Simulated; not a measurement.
ZrN: response to strain

Start from ZrN in the rock salt structure (space group Fm-3m, No. 225; a = 4.586 Å; relaxed with 0.1 eV smearing). Axes: x, y, z lie along the cube axes.

Strains are applied to the cell and any free atomic positions relax; under biaxial strain the out-of-plane vector relaxes too.

Computed with r2SCAN/PAW, no SOC.

Notes on the quantities. energy relative to the base: free energy F; pressure: mean of the normal stresses, compression positive.

| change | energy relative to the base | shortest interatomic distance | pressure |
|---|---|---|---|
| base | 0 meV/atom | 4.334 bohr | 0.0 GPa |
| biaxial strain −1.04 %, plane normal [001], relaxed out of plane | (withheld) | 4.288 bohr | 4.6 GPa |
| biaxial strain +1.87 %, plane normal [001], relaxed out of plane | (withheld) | 4.300 bohr | -6.9 GPa |
| biaxial strain +3.33 %, plane normal [001], relaxed out of plane | +45 meV/atom | 4.275 bohr | -11.1 GPa |
| isotropic strain −5.87 % | +0.372 eV/atom | 4.079 bohr | 69.8 GPa |
| isotropic strain +0.53 % | +2.5 meV/atom | 4.357 bohr | -4.0 GPa |
| uniaxial strain ε_yy = −0.88 % | +1.7 meV/atom | (withheld) | 2.4 GPa |
| uniaxial strain ε_zz = −0.78 % | +1.3 meV/atom | 4.300 bohr | 2.1 GPa |
| tensor shear ε_yz = +1.47 % | +4.2 meV/atom | 4.334 bohr | 0.1 GPa |
| tensor shear ε_xy = −3.91 % | +30 meV/atom | 4.334 bohr | 0.4 GPa |

Problem. Complete the table.

Solution. 
- biaxial strain −1.04 %, plane normal [001], relaxed out of plane, energy relative to the base: +5.3 meV/atom
- biaxial strain +1.87 %, plane normal [001], relaxed out of plane, energy relative to the base: +15 meV/atom
- uniaxial strain ε_yy = −0.88 %, shortest interatomic distance: 4.295 bohr

Stability against distortions was not tested. All final runs are without spin polarisation. An odd electron count without spin: ZrN.
